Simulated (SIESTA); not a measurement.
```yaml
crystal:
  lattice:
    - [5.28019, 0.00000, 0.00000]
    - [0.00000, 5.28019, 0.00000]
    - [0.00000, 0.00000, 27.20051]
  atoms:
    - { symbol: Cs, position: [0.00000, 0.00000, 0.35441] }
    - { symbol: Cd, position: [0.50000, 0.50000, 0.25735] }
    - { symbol: Cl, position: [0.50000, 0.50000, 0.35441] }
    - { symbol: Cl, position: [0.00000, 0.50000, 0.25735] }
    - { symbol: Cl, position: [0.50000, 0.00000, 0.25735] }
    - { symbol: Cs, position: [0.00000, 0.00000, 0.54853] }
    - { symbol: Cd, position: [0.50000, 0.50000, 0.45147] }
    - { symbol: Cl, position: [0.50000, 0.50000, 0.54853] }
    - { symbol: Cl, position: [0.00000, 0.50000, 0.45147] }
    - { symbol: Cl, position: [0.50000, 0.00000, 0.45147] }
    - { symbol: Cs, position: [0.00000, 0.00000, 0.74265] }
    - { symbol: Cd, position: [0.50000, 0.50000, 0.64559] }
    - { symbol: Cl, position: [0.50000, 0.50000, 0.74265] }
    - { symbol: Cl, position: [0.00000, 0.50000, 0.64559] }
    - { symbol: Cl, position: [0.50000, 0.00000, 0.64559] }
```

Method: LDA PW92, numerical atomic orbitals DZP, PseudoDojo LDA standard norm-conserving potentials (rewritten from UPF to PSML) (SIESTA).

The set-up and first iterations of a SIESTA log for a (100) slab of CsCdCl3 (cut from a parent of space group no. 221; 15 atoms in the cell):

```
reinit: Reading from file input.fdf

reinit: System Name: CdCsCl3
reinit: System Label: CdCsCl3

coor:   Atomic-coordinates input format  =     Fractional

siesta: Atomic coordinates (Bohr) and species
siesta:      0.00000   0.00000  18.21716  1        1
siesta:      4.98906   4.98906  13.22808  2        2
siesta:      4.98906   4.98906  18.21716  3        3
siesta:      0.00000   4.98906  13.22808  3        4
siesta:      4.98906   0.00000  13.22808  3        5
siesta:      0.00000   0.00000  28.19527  1        6
siesta:      4.98906   4.98906  23.20624  2        7
siesta:      4.98906   4.98906  28.19527  3        8
siesta:      0.00000   4.98906  23.20624  3        9
siesta:      4.98906   0.00000  23.20624  3       10
siesta:      0.00000   0.00000  38.17344  1       11
siesta:      4.98906   4.98906  33.18436  2       12
siesta:      4.98906   4.98906  38.17344  3       13
siesta:      0.00000   4.98906  33.18436  3       14
   [... lines left out ...]
diag: Use parallel 2D distribution                  =   F
diag: Parallel block-size                           = 64
diag: Parallel distribution                         =     1 x     1
diag: Used triangular part                          = Lower
diag: Absolute tolerance                            =  0.100E-15
diag: Orthogonalization factor                      =  0.100E-05
diag: Memory factor                                 =  1.0000

superc: Internal auxiliary supercell:     5 x     5 x     1  =      25
superc: Number of atoms, orbitals, and projectors:    375   5025   6750

                        Begin Broyden opt. move =      0

superc: Internal auxiliary supercell:     5 x     5 x     1  =      25
superc: Number of atoms, orbitals, and projectors:    375   5025   6750

outcell: Unit cell vectors (Ang):
        5.280193    0.000000    0.000000
        0.000000    5.280193    0.000000
        0.000000    0.000000   27.200511

outcell: Cell vector modules (Ang)   :    5.280193    5.280193   27.200511
outcell: Cell angles (23,13,12) (deg):     90.0000     90.0000     90.0000
outcell: Cell volume (Ang**3)        :    758.3622
new_DM -- step:     1
Initializing Density Matrix...

Attempting to read DM from file... Failed...
DM filled with atomic data:

InitMesh: MESH = 64 x 64 x 360 = 1474560
InitMesh: Mesh cutoff (required, used) =   400.000   406.034 Ry

stepf: Fermi-Dirac step function
        iscf     Eharris(eV)        E_KS(eV)     FreeEng(eV)     dDmax    Ef(eV) dHmax(eV)
   scf:    1   -20232.168121   -20236.692466   -20236.692466  1.297394 -4.014424 14.459733
   scf:    2   -20250.550968   -20244.554098   -20244.554098  0.324302 -4.776958  6.325124
   scf:    3   -20247.030516   -20246.193651   -20246.193653  0.209561 -5.194404  0.636285
   scf:    4   -20246.272140   -20246.235278   -20246.235282  0.019940 -5.255526  0.371634
   scf:    5   -20246.266633   -20246.252119   -20246.252123  0.017923 -5.289980  0.147277
   scf:    6   -20246.258204   -20246.255436   -20246.255441  0.010067 -5.313193  0.048865
   scf:    7   -20246.255568   -20246.255541   -20246.255545  0.003141 -5.308305  0.015818
   scf:    8   -20246.255563   -20246.255555   -20246.255560  0.000566 -5.307930  0.003143
   scf:    9   -20246.255558   -20246.255557   -20246.255561  0.000167 -5.307347  0.000764
```

### Question
The relaxation is allowed 40 Broyden moves to bring the forces below 0.02 eV/Å. How does the run end?

### Answer
The relaxation ended unconverged: it used up its 40 moves with a largest force of 0.37 eV/Å still left, though the SCF cycles themselves converged. It gives no final result for the task that was set. The log goes on:

```
   scf:   10   -20246.255557   -20246.255557   -20246.255561  0.000041 -5.307160  0.000477
   scf:   11   -20246.255557   -20246.255557   -20246.255561  0.000075 -5.306954  0.000238
   scf:   12   -20246.255557   -20246.255557   -20246.255561  0.000023 -5.306921  0.000094
   scf:   13   -20246.255557   -20246.255557   -20246.255561  0.000005 -5.306913  0.000028
SCF Convergence by DM+H criterion
max |DM_out - DM_in|         :     0.0000051915
max |H_out - H_in|      (eV) :     0.0000278197
SCF cycle converged after 13 iterations

Using DM_out to compute the final energy and forces

siesta: E_KS(eV) =           -20246.2556

siesta: E_KS - E_eggbox =    -20246.2556

siesta: Atomic forces (eV/Ang):
     1   -0.000000    0.000000   -0.030982
     2   -0.000000    0.000000    0.814375
     3   -0.000000    0.000000   -0.180846
     4   -0.000000   -0.000000    0.079733
     5    0.000000    0.000000    0.079733
     6   -0.000000   -0.000000    0.010832
     7    0.000000   -0.000000    0.112406
     8   -0.000000    0.000000   -0.113447
     9   -0.000000   -0.000000   -0.018678
    10   -0.000000   -0.000000   -0.018678
    11    0.000000   -0.000000   -0.672327
    12    0.000000    0.000000    0.383498
    13   -0.000000    0.000000   -0.416091
    14    0.000000   -0.000000   -0.014663
   [... lines left out ...]
outcell: Cell volume (Ang**3)        :    758.3622
        iscf     Eharris(eV)        E_KS(eV)     FreeEng(eV)     dDmax    Ef(eV) dHmax(eV)
siesta: FreeEng =    -20246.860930
siesta: Cell volume =        758.362164 Ang**3
siesta:         -17.77789854        -15.91089714  kBar
   [... lines left out ...]
     6     0.042124    8.957876  Cs
     7     0.227944   19.772056  Cd
     8    -0.069527    7.069527  Cl
     9    -0.110309    7.110309  Cl
    10    -0.110309    7.110309  Cl
    11     0.361606    8.638394  Cs
    12     0.204173   19.795827  Cd
    13    -0.201774    7.201774  Cl
    14    -0.167685    7.167685  Cl
    15    -0.167685    7.167685  Cl
 Total    -0.000000

siesta: Electric dipole (a.u.)  =   -0.000000    0.000000    0.696777
siesta: Electric dipole (Debye) =   -0.000000    0.000000    1.771031
```

The starting cell comes from a database of computed structures (which also holds hypothetical and non-ambient phases and stackings), without a prior relaxation at this level. The slab is cut from that crystal, and its faces start unrelaxed. Its lattice was rescaled by up to half a per cent. Values carry the incompleteness of an atom-centred basis.

The run was DFT, LDA PW92, numerical atomic orbitals DZP, PseudoDojo LDA standard norm-conserving potentials (rewritten from UPF to PSML). Main settings of its input:

| key | value |
|---|---|
| XC.functional | LDA |
| XC.authors | PW92 |
| potentials | PseudoDojo LDA standard |
| PAO.BasisSize | DZP |
| PAO.EnergyShift | 0.01 Ry |
| MeshCutoff | 400 Ry |
| kgrid.MonkhorstPack | 2 2 1 |
| OccupationFunction | FD |
| ElectronicTemperature | 580.23 K |
| MaxSCFIterations | 150 |
| SCF.Mixer.Method | Pulay |
| SCF.Mixer.Weight | 0.25 |
